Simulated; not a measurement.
Response to strain in ZnF2

The parent structure is ZnF$_{2}$ in the rutile structure (space group P4_2/mnm, No. 136; a = 4.717 Å, c = 3.129 Å).

Strains are applied to the cell and any free atomic positions relax.

Computed with PBEsol (plane waves to 420 eV, PAW, no SOC).

Notes on the quantities. pressure: mean of the normal stresses, compression positive; energy relative to the base: free energy F.

| variant | electron mass | pressure | shortest interatomic distance | energy relative to the base |
|---|---|---|---|---|
| base | 0.40 mₑ along c, 0.44 mₑ across (at Γ) | 0.0 kbar | 2.027 Å | 0 meV/atom |
| isotropic strain +0.60 % | 0.40 mₑ along c, 0.44 mₑ across (at Γ) | ___ | 2.044 Å | +1.3 meV/atom |
| isotropic strain +1.20 % | 0.40 mₑ along c, 0.44 mₑ across (at Γ) | -36.8 kbar | 2.058 Å | ___ |
| isotropic strain +1.80 % | 0.40 mₑ along c, 0.44 mₑ across (at Γ) | -52.7 kbar | 2.066 Å | +11 meV/atom |
| isotropic strain +2.40 % | 0.39 mₑ along c, 0.44 mₑ across (at Γ) | -66.8 kbar | 2.074 Å | +19 meV/atom |
| isotropic strain +3.00 % | 0.39 mₑ along c, 0.45 mₑ across (at Γ) | ___ | 2.082 Å | +29 meV/atom |

Q: Fill in the withheld entries from the trend.

A: 
- isotropic strain +0.60 %, pressure: -19.3 kbar
- isotropic strain +1.20 %, energy relative to the base: +5.0 meV/atom
- isotropic strain +3.00 %, pressure: -79.7 kbar

The levels and masses belong to the bands next to the band gap. Effective masses come from finite differences of ±0.01 Å⁻¹. Whether these cells are dynamically stable was not tested.

The program is a code for electronic structure.
